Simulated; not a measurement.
Phonon-limited resistivity of Cu2As (P4/nmm) against temperature in μΩ·cm, PBEsol, DFPT electron-phonon coupling, linearised Boltzmann equation run with an electronic-structure code, harmonic crystal at a fixed cell. x, y and z are the axes of this cell:
```
Cu2As
1.0
    3.75126     0.00000     0.00000
    0.00000     3.75126     0.00000
    0.00000     0.00000     5.83329
Cu As
4 2
Direct
  0.50000   0.50000   0.00000
  0.00000   0.00000   0.00000
  0.50000   0.00000   0.29754
  0.00000   0.50000   0.70246
  0.50000   0.00000   0.70946
  0.00000   0.50000   0.29054
```

| T | ρ (x, y) | ρ (z) |
|---|---|---|
| 50 K | 0.93 | 1.24 |
| 77 K | 2.2 | 2.8 |
| 100 K | 3.3 | 4.3 |
| 150 K | 5.6 | 7.3 |
| 200 K | 7.9 | 10.2 |
| 250 K | 10.1 | 13.0 |
| 273 K | ? | 14.3 |
| 300 K | ? | 15.8 |
| 350 K | 14.3 | 18.5 |
| 400 K | 16.5 | 21 |
| 500 K | ? | 27 |
| 600 K | 25 | 32 |
| 800 K | 33 | 44 |

Fill in the missing entries.


- 273 K, ρ (x, y): 11.0
- 300 K, ρ (x, y): 12.2
- 500 K, ρ (x, y): 21

A metal at this level (no band gap). Only scattering by harmonic phonons is included (no impurities, grain boundaries, electron-electron scattering or thermal expansion). Spin-orbit coupling is left out. The squared frequency of the phonon mode least converged on the k mesh is uncertain by 16 %. The run warned that the eigensolver left some states short of its tolerance. Halving the electron mesh (24x24x16) moves the resistivity by up to 9 %. Smearing 0.20 eV; phonons on a 4x4x3 q mesh, which this run doesn't test and which matters most at low temperature.

Formula and space group known from diffraction (Crystallography Open Database), not checked to be the room-temperature form: Cu2As (P4/nmm).
